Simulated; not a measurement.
Worked example: zone-centre phonon calculation of BaSnO₃ (Pm-3m, 5 atoms in the cell).

Method: PBEsol, default PAW files made with PBE (plane waves).

```
CELL_PARAMETERS angstrom
      4.10764     0.00000     0.00000
      0.00000     4.10764     0.00000
      0.00000     0.00000     4.10764
ATOMIC_POSITIONS crystal
  Ba 0.00000 0.00000 0.00000
  Sn 0.50000 0.50000 0.50000
  O  0.50000 0.00000 0.50000
  O  0.00000 0.50000 0.50000
  O  0.50000 0.50000 0.00000
```

Reference input (self-consistent single point, DFT, PBEsol, plane waves, default PAW files made with PBE): basis.ecutwfc = 420 eV; kpoints.mp_grid.grid = 6 6 6; hamiltonian.xc = pbesol; hamiltonian.pseudopotentials = {kind: paw} (the program's default PAW files); scf.occupations.method = fermi_dirac; scf.occupations.width = 0.02 eV. This run's input differs from it in these lines:

```diff
@@ -23,8 +23,9 @@
   occupations:
-    method: fermi_dirac
-    width: 0.02
-output:
-  forces: true
-  eigenvalues: true
-  stress: true
+    method: fixed
+  convergence:
+    dr2_threshold: 1.0e-03 eV
+phonons:
+  method: dfpt
+  dielectric: true
+  rigid_motions: translations
```

Output (repeated stretches shortened):

```
SCF iter   1: F=—  HF=-13498.763337 eV  |F-HF|=—  |Δ(HF+E_count)|=         —  Δρ=1.60e-2  dr2=1.47e-1  ethr=1.77e-3  ⟨swp⟩=5.1  Hψ=9159  notcnv=0  defer=217
all-band conjugate gradients solve this SCF's bands
preconditioner: auto → Resta (q_TF=auto, 2.510 Å⁻¹)
SCF iter   2: F=—  HF=-13498.723492 eV  |F-HF|=—  |Δ(HF+E_count)|=   3.98e-2  Δρ=3.05e-3  dr2=2.73e-3  ethr=3.50e-4  ⟨swp⟩=2.1  Hψ=3749  notcnv=0  defer=230
   [... lines left out ...]
SCF iter   4: F=—  HF=-13498.722880 eV  |F-HF|=—  |Δ(HF+E_count)|=   4.24e-7  Δρ=2.46e-4  dr2=3.28e-5  ethr=1.25e-6  ⟨swp⟩=2.5  Hψ=3541  notcnv=0  defer=237
iter 5 did not close the SCF: its close was put off for the readings that it lacked (scf_convergence_deferred on its scf_iter line)
SCF iter   5: F=-13498.722888 eV  HF=-13498.722888 eV  |F-HF|=5.89e-7  |Δ(HF+E_count)|=   7.33e-6  Δρ=3.17e-5  dr2=6.98e-7  ethr=7.81e-8  ⟨swp⟩=2.0  Hψ=3688  notcnv=0  defer=238
SCF iter   6: F=-13498.722888 eV  HF=-13498.722888 eV  |F-HF|=6.71e-9  |Δ(HF+E_count)|=   7.12e-7  Δρ=4.37e-6  dr2=1.11e-8  ethr=1.66e-9  ⟨swp⟩=15.2  Hψ=22144  notcnv=0
SCF 1 converged in 6 iterations: F = -13498.722888 eV  dr2 = 1.11e-8
DFPT response loops at Γ: preconditioner auto → Resta (q_TF=auto, 2.510 Å⁻¹)  ε∞=7.8 (no band partly filled) …
── the response to a field inside a basis, on 6×6×6 k-points: an SCF that follows is theirs, and a resumed run solves both again ──
Crystal: 5 atoms, lattice volume = 69.307 Å³
Bands: 22, of which v1, the nominal top of the filled ones, is band 21 counted from 1 (20 counted from 0)
k-points: 10 of 216
Initial density: handed on by an earlier stage of this run
Initial wavefunctions: pseudopotential atomic-orbital guess (no wavefunctions were taken with the density)
Eigensolver: Dense (10 Hₖ)
   [... lines left out ...]
WARN: field response: ε∞ stands inside a basis, on 6×6×6 points …
Free energy (F): -13498.722888 eV
Fermi energy:    10.197427 eV
   [... lines left out ...]
        716.18      1            23.2209
  optical modes at Γ + LO–TO along q̂ = [0.0000, 0.0000, 1.0000]:
      ω (cm⁻¹)  modes    IR ((D/Å)²/amu)
        125.01      2             6.7287
        143.11      1             0.1574
        201.55      3             0.0000
        222.94      2            28.9669
        358.47      1             8.9784
        626.62      2            29.0180
        716.18      1            23.2209
```

The run's first SCF converged in 6 iterations; with the second SCF, for the field response, the total is 10.  The full log also holds: “iter 5 did not close the SCF: its close was put off for the readings that it lacked (scf_convergence_deferred on its scf_iter line)”.

Summary of the result:
| Quantity | Value |
|---|---|
| Free energy E − TS (on the zero of these files) | -13498.7229 eV |
| Top of the valence band (on the code's own zero) | 10.20 eV |
| Gap on the k-point mesh | 0.99 eV |
| Zone-centre frequencies (cm⁻¹; negative means imaginary) | 0, 0, 0, 125, 125, 125, 202, 202, 202, 223, 223, 223, 627, 627, 627 |
| ε∞ at this k-point mesh, which may be far from converged in small-gap cells (xx, yy, zz) | 4.88, 4.88, 4.88 |
| Born charges at this mesh (mean of the diagonal, e) | Ba 2.78, Sn 4.43, O -2.40, O -2.40, O -2.40 |

The starting cell has typed, rounded lattice constants, without a prior relaxation at this level. Its lattice was rescaled by up to half a per cent. The frequencies listed for the zone centre hold no LO-TO term.

Cost on one core of a shared machine: roughly 2 min.

Keys are those of the program.
